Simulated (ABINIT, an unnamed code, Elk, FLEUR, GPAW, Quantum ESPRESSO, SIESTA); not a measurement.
# One structure in several programs: As2Ru (Pnnm, 6 atoms in the cell)

Self-consistent single point.

```
As2Ru
1.0
    5.43556     0.00000     0.00000
    0.00000     6.20595     0.00000
    0.00000     0.00000     3.00115
As Ru
4 2
Direct
  0.32922   0.86635   0.50000
  0.67078   0.13365   0.50000
  0.82922   0.63365   0.00000
  0.17078   0.36635   0.00000
  0.50000   0.50000   0.50000
  0.00000   0.00000   0.00000
```

Shared settings, as the unnamed code writes them: kpoints.mp_grid.grid = 3 3 5; scf.occupations.method = fermi_dirac; scf.occupations.width = 0.01 eV. Potentials and cutoffs stand in the table.

```
code                                                                                                                                 model  pressure (GPa)  largest force (eV/Å)  gap on the mesh (eV)           cutoff
----------------  ------------------------------------------------------------------------------------------------------------------------  --------------  --------------------  --------------------  ---------------
ABINIT                                                                                                  LDA (PW92), PAW (JTH v2.0 LDA PAW)           -6.11                 0.153                 0.570            20 Ha
GPAW                                                                         LDA (Perdew-Wang 92), GPAW PAW datasets LDA (gpaw-data 1.0.1)           -6.07                 0.167                 0.570           600 eV
FLEUR                                                     LDA (Vosko-Wilk-Nusair), all-electron FLAPW (FLEUR), scalar-relativistic valence               –                 0.192                 0.567  Kmax 3.6 1/bohr
unnamed                                                                                                LDA (PW92), PAW files made with PBE           -6.29                 0.149                 0.581           420 eV
Elk                                  LDA (PW92), all-electron FP-LAPW, Elk's shipped species files, APW+lo basis with extra local orbitals               –                     –                 0.582         rgkmax 8
SIESTA            LDA PW92, numerical atomic orbitals DZP, PseudoDojo LDA standard norm-conserving potentials (rewritten from UPF to PSML)           -1.22                 0.571                 0.535      grid 300 Ry
Quantum ESPRESSO                                                                       LDA (PZ), GBRV 1.5 ultrasoft (LDA) pseudopotentials           -5.24                 0.164                 0.585            40 Ry
```

A dash marks a value that a program does not give, or that is left out as unsure.

Gaps are read on the mesh. A mesh can miss the band edges, so the gap over the whole zone can be smaller, and another mesh can give a smaller or a larger value. These gaps are not converged in the mesh.

The spread over the programs that give each value: pressure within 5.07 GPa; largest force within 0.422 eV/Å; gap on the mesh within 0.050 eV.

SIESTA uses small atom-centred bases, whose incompleteness enters pressures, forces and empty levels differently from a plane-wave cutoff. FLEUR and Elk treat all electrons, but the usual bases taken here (sphere radii, linearisation, local orbitals, empty states) were not tested for convergence, so the values are no reference for the others. The unnamed code's pressure is given at a fixed set of plane waves, as the other plane-wave codes print theirs; with its correction for the finite basis it is -6.18 GPa. The same LDA comes in different parametrisations, which differ slightly. In the pressure, SIESTA (by 4.87) lies more than 1 GPa from the median of the plane-wave programs. In the force vectors, SIESTA (by 0.420) lies more than 0.08 eV/Å from the median of the plane-wave programs.

On the base mesh (3 3 6) the same programs gave: the unnamed code pressure -6.27 GPa, gap on the mesh 0.664 eV; Quantum ESPRESSO pressure -5.22 GPa, gap on the mesh 0.667 eV; ABINIT pressure -6.09 GPa, gap on the mesh 0.649 eV; GPAW pressure -6.04 GPa, gap on the mesh 0.645 eV; Elk gap on the mesh 0.668 eV; FLEUR gap on the mesh 0.641 eV; SIESTA pressure -1.18 GPa, gap on the mesh 0.608 eV.

The values differ from the base mesh's, so the mesh still matters here: the table compares the programs at equal settings.

The starting cell comes from a database of computed structures (which also holds hypothetical and non-ambient phases and stackings), without a prior relaxation at this level.

Left out of this page: CP2K (on another mesh).

Keys are those of the unnamed code.
